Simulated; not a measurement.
A periodic model of liquid or glassy (it is in mid-quench) Ta₁₈Si₇N₂₅: The frame is taken from the quench, at a set temperature of 2392 K (mean kinetic temperature of the ramp that ends there 2339 K), run with the CHGNet potential and a short-range wall. N atoms were pushed apart under 1.9 Å during the dynamics, to hinder bonds among them. The volume is set by the preparation, not predicted. It is a model cell: composition and starting density were chosen by hand, and all elements were melted together. Formal charges leave 43 electrons over. Levels lie close to the Fermi energy in this frame, and no moments were tried. The stretch lasted under a few ps.

```yaml
crystal:
  lattice:
    - [8.53127, 0.00000, 0.00000]
    - [0.00000, 8.53127, 0.00000]
    - [0.00000, 0.00000, 8.53127]
  atoms:
    - { symbol: Ta, position: [0.93150, 0.32105, 0.67983] }
    - { symbol: Ta, position: [0.28336, 0.39362, 0.26740] }
    - { symbol: Ta, position: [0.25384, 0.35895, 0.93427] }
    - { symbol: Ta, position: [0.98849, 0.66107, 0.32319] }
    - { symbol: Ta, position: [0.51539, 0.58584, 0.20575] }
    - { symbol: Ta, position: [0.29724, 0.85855, 0.23706] }
    - { symbol: Ta, position: [0.70177, 0.20803, 0.93654] }
    - { symbol: Ta, position: [0.31324, 0.53277, 0.59457] }
    - { symbol: Ta, position: [0.67191, 0.15106, 0.48559] }
    - { symbol: Ta, position: [0.70891, 0.87134, 0.07092] }
    - { symbol: Ta, position: [0.32741, 0.21849, 0.56849] }
    - { symbol: Ta, position: [0.49408, 0.87769, 0.84794] }
    - { symbol: Ta, position: [0.05008, 0.01938, 0.45957] }
    - { symbol: Ta, position: [0.97656, 0.65807, 0.71188] }
    - { symbol: Ta, position: [0.46615, 0.12227, 0.18106] }
    - { symbol: Ta, position: [0.97675, 0.94735, 0.87043] }
    - { symbol: Ta, position: [0.92524, 0.52415, 0.02571] }
    - { symbol: Ta, position: [0.57605, 0.52585, 0.83155] }
    - { symbol: Si, position: [0.97897, 0.15299, 0.19164] }
    - { symbol: Si, position: [0.85108, 0.38482, 0.32410] }
    - { symbol: Si, position: [0.21251, 0.01375, 0.74488] }
    - { symbol: Si, position: [0.19579, 0.70706, 0.04224] }
    - { symbol: Si, position: [0.72129, 0.58638, 0.57785] }
    - { symbol: Si, position: [0.50541, 0.82246, 0.50199] }
    - { symbol: Si, position: [0.79462, 0.86761, 0.56756] }
    - { symbol: N, position: [0.86102, 0.16486, 0.32975] }
    - { symbol: N, position: [0.47739, 0.38167, 0.05313] }
    - { symbol: N, position: [0.41751, 0.66533, 0.40762] }
    - { symbol: N, position: [0.13246, 0.56567, 0.87853] }
    - { symbol: N, position: [0.88465, 0.11168, 0.02335] }
    - { symbol: N, position: [0.45751, 0.04504, 0.49750] }
    - { symbol: N, position: [0.61520, 0.66766, 0.00757] }
    - { symbol: N, position: [0.54833, 0.85942, 0.20963] }
    - { symbol: N, position: [0.16033, 0.51432, 0.39879] }
    - { symbol: N, position: [0.14881, 0.02842, 0.22626] }
    - { symbol: N, position: [0.49902, 0.26184, 0.37004] }
    - { symbol: N, position: [0.77635, 0.56647, 0.23781] }
    - { symbol: N, position: [0.14056, 0.17478, 0.83602] }
    - { symbol: N, position: [0.77333, 0.86733, 0.79370] }
    - { symbol: N, position: [0.96279, 0.74960, 0.07643] }
    - { symbol: N, position: [0.75151, 0.18047, 0.69837] }
    - { symbol: N, position: [0.42330, 0.34418, 0.75241] }
    - { symbol: N, position: [0.89420, 0.50492, 0.50464] }
    - { symbol: N, position: [0.09854, 0.26709, 0.52169] }
    - { symbol: N, position: [0.50737, 0.10413, 0.93062] }
    - { symbol: N, position: [0.04613, 0.38183, 0.15078] }
    - { symbol: N, position: [0.42403, 0.71649, 0.68114] }
    - { symbol: N, position: [0.12652, 0.84436, 0.64519] }
    - { symbol: N, position: [0.80755, 0.46722, 0.83476] }
    - { symbol: N, position: [0.25707, 0.88916, 0.94888] }
```

Method: PBE, scalar-relativistic without spin-orbit coupling (plane waves to 420 eV, PAW). Sampling: one k-point at (1/4, 1/4, 1/4); Fermi-Dirac width 0.1 eV; no spin polarisation, though the count of electrons is odd. One k-point is coarse where levels lie close to the Fermi energy, as here: forces can move by some tenths of an eV/Å on a denser mesh.

Problem. What static pressure (without the ions' kinetic part) does the frame have on this sampling and cutoff?

Solution. 5.95 GPa

Problem. Predict the force on each atom.

Solution. 
| atom | Fx | Fy | Fz |
|---|---|---|---|
| Ta1 | 3.02 | -0.88 | -1.53 |
| Ta2 | -0.27 | -2.83 | -0.47 |
| Ta3 | 0.03 | 0.11 | -0.54 |
| Ta4 | 1.45 | 1.17 | 1.32 |
| Ta5 | 2.53 | 0.04 | -0.30 |
| Ta6 | 0.66 | 0.24 | 3.00 |
| Ta7 | -0.84 | 3.90 | -1.54 |
| Ta8 | -3.07 | 2.15 | -0.77 |
| Ta9 | 2.04 | -0.42 | -0.12 |
| Ta10 | 4.65 | 0.88 | -0.70 |
| Ta11 | 0.08 | 0.07 | 0.36 |
| Ta12 | -1.95 | 0.22 | -0.40 |
| Ta13 | 0.22 | -1.36 | 2.22 |
| Ta14 | 1.40 | 0.00 | -1.44 |
| Ta15 | 0.68 | -0.43 | -1.84 |
| Ta16 | 0.74 | 0.08 | 1.71 |
| Ta17 | -2.29 | 0.06 | -0.25 |
| Ta18 | -0.95 | -0.32 | -0.43 |
| Si19 | 5.96 | 0.00 | -5.38 |
| Si20 | -0.95 | 0.44 | 0.88 |
| Si21 | 3.70 | -2.94 | -1.50 |
| Si22 | -1.36 | -0.97 | -3.13 |
| Si23 | -1.47 | 0.78 | -1.36 |
| Si24 | 0.45 | 1.31 | 1.06 |
| Si25 | -1.11 | 0.00 | -0.08 |
| N26 | -2.83 | 0.78 | 3.38 |
| N27 | 0.08 | 0.52 | 0.78 |
| N28 | -0.16 | 0.27 | -1.65 |
| N29 | 1.37 | -0.31 | 0.83 |
| N30 | 0.32 | -2.32 | 0.42 |
| N31 | 0.98 | -5.99 | -0.30 |
| N32 | -0.87 | 1.43 | -2.76 |
| N33 | -3.56 | 1.07 | 3.45 |
| N34 | -0.95 | 3.47 | 1.48 |
| N35 | -2.62 | 3.00 | 0.85 |
| N36 | -1.15 | 3.51 | -1.19 |
| N37 | -0.56 | -1.55 | 0.19 |
| N38 | -1.81 | 1.75 | 0.89 |
| N39 | -0.54 | -0.21 | -0.15 |
| N40 | 0.10 | 1.88 | -0.68 |
| N41 | -1.26 | -0.20 | 1.26 |
| N42 | -1.32 | 1.47 | -1.23 |
| N43 | -0.14 | -0.13 | 1.58 |
| N44 | 0.68 | -1.98 | -0.10 |
| N45 | -1.44 | -2.60 | 1.02 |
| N46 | 1.37 | -4.07 | 1.56 |
| N47 | 2.23 | 0.13 | 2.07 |
| N48 | -1.56 | 0.88 | 0.54 |
| N49 | 0.14 | -1.10 | -0.64 |
| N50 | 0.13 | -1.03 | -0.36 |
(forces in eV/Å)
